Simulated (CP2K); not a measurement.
A relaxation of cell and atoms of CsBr (Pm-3m, 2 atoms in the cell) with CP2K.

Method of the run: PBE, GPW, DZVP-MOLOPT-PBE-GTH basis, GTH-PBE potentials (POTENTIAL_UZH) (CP2K 2026.2).

```xyz
2
Lattice="4.2443 0.0000 0.0000 0.0000 4.2443 0.0000 0.0000 0.0000 4.2443" Properties=species:S:1:pos:R:3 pbc="T T T"
Cs     0.0000     0.0000     0.0000
Br     2.1221     2.1221     2.1221
```

Reference input (self-consistent single point, DFT PBE, GPW, DZVP-MOLOPT-PBE-GTH basis, GTH-PBE potentials (POTENTIAL_UZH)): CUTOFF = 500 Ry; REL_CUTOFF = 50 Ry; KPOINTS/SCHEME = MONKHORST-PACK 8 8 8; GAMMA_CENTERED = T; XC_FUNCTIONAL = PBE; Cs/BASIS_SET = DZVP-MOLOPT-PBE-GTH-q9; Cs/POTENTIAL = GTH-PBE-q9; Br/BASIS_SET = DZVP-MOLOPT-PBE-GTH-q7; Br/POTENTIAL = GTH-PBE-q7; METHOD = GPW; EPS_DEFAULT = 1e-10; NGRIDS = 5. This run's input differs from it in these lines:

```diff
@@ -2,3 +2,3 @@
   PROJECT csbr
-  RUN_TYPE ENERGY_FORCE
+  RUN_TYPE CELL_OPT
   PRINT_LEVEL LOW
@@ -14,5 +14,6 @@
       EPS_DEFAULT 1E-10
+      EXTRAPOLATION USE_GUESS
     &END QS
     &MGRID
-      CUTOFF 500
+      CUTOFF 300
       REL_CUTOFF 50
@@ -85,2 +86,20 @@
 &END FORCE_EVAL
+&MOTION
+  &CELL_OPT
+    OPTIMIZER BFGS
+    MAX_ITER 60
+    MAX_FORCE 4E-4
+    RMS_FORCE 3E-4
+    EXTERNAL_PRESSURE [GPa] 0
+    PRESSURE_TOLERANCE [bar] 200
+  &END CELL_OPT
+  &PRINT
+    &CELL ON
+    &END CELL
+    &RESTART OFF
+    &END RESTART
+    &RESTART_HISTORY OFF
+    &END RESTART_HISTORY
+  &END PRINT
+&END MOTION
```

Output (repeated stretches shortened):

```
 SCF WAVEFUNCTION OPTIMIZATION

  Step     Update method      Time    Convergence         Total energy    Change
     1 NoMix/Diag. 0.20E+00      -     0.68182742       -33.7304698587 -3.37E+01
     2 Broy./Diag. 0.20E+00      -     0.02010764       -33.4049917393  3.25E-01
     3 Broy./Diag. 0.20E+00      -     0.04977048       -33.5782395215 -1.73E-01
     4 Broy./Diag. 0.20E+00      -     0.00555329       -33.6759753197 -9.77E-02
     5 Broy./Diag. 0.20E+00      -     0.00749242       -33.6498478874  2.61E-02
     6 Broy./Diag. 0.20E+00      -     0.00117616       -33.6592670775 -9.42E-03
   [... 2 lines left out ...]
     9 Broy./Diag. 0.20E+00      -     0.00005979       -33.6653739773  1.37E-04
    10 Broy./Diag. 0.20E+00      -     0.00000061       -33.6653334066  4.06E-05
    11 Broy./Diag. 0.20E+00      -     0.00000133       -33.6653256259  7.78E-06
    12 Broy./Diag. 0.20E+00      -     0.00000004       -33.6653257359 -1.10E-07
  *** SCF run converged in    12 steps ***

  Overlap energy of the core charge distribution:               0.00000000000000
  Self energy of the core charge distribution:                -69.97887109563506
  Core Hamiltonian energy:                                     14.53149201498393
  Hartree energy:                                              27.66403015774988
  Exchange-correlation energy:                                 -5.88197681295219

  Total energy:                                               -33.66532573585344

 ENERGY| Total FORCE_EVAL ( QS ) energy [hartree]            -33.665325602043033

 FORCES| Atomic forces [hartree/bohr]
 FORCES|   Atom     x               y               z               |f|
 FORCES|      1 -2.72652150E-10 -2.72656413E-10 -2.72628787E-10   4.72236350E-10
   [... lines left out ...]
  Total energy:                                               -33.66538978621884
 OPT| Pressure deviation [bar]                                  20839.4375851351
 OPT| Pressure tolerance [bar]                                    200.0000000000
 OPT| Pressure is converged                                                   NO
  Total energy:                                               -33.66753577520939
 OPT| Pressure deviation [bar]                                      0.3858548883
 OPT| Pressure tolerance [bar]                                    200.0000000000
 OPT| Pressure is converged                                                  YES
 ***                    GEOMETRY OPTIMIZATION COMPLETED                      ***
   [... lines left out ...]
  Core Hamiltonian energy:                                     14.46888890677091
  Hartree energy:                                              27.69927411851915
  Exchange-correlation energy:                                 -5.85682770486439

  Total energy:                                               -33.66753577520939

 ENERGY| Total FORCE_EVAL ( QS ) energy [hartree]            -33.667535775209394
```

The run converged. 

Summary of the result:
```
Quantity                                                                           Result
------------------------------------------------  ---------------------------------------
Free energy E − TS                                                           -916.1403 eV
Top of the valence band (on the code's own zero)                                  1.20 eV
Gap on the k-point mesh                                                           4.16 eV
Pressure                                                                         0.00 GPa
Final cell                                        a = b = c = 4.427 Å, α = β = γ = 90.00°
Final volume per atom                                                            43.39 Å³
Relaxation steps                                                                        7
```

The starting cell comes from a database of computed structures (which also holds hypothetical and non-ambient phases and stackings), without a prior relaxation at this level. Its lattice was rescaled by a random factor within 2.5 % of one. Values carry the incompleteness of an atom-centred basis.

Cost on one core of a shared machine: roughly 2 min.
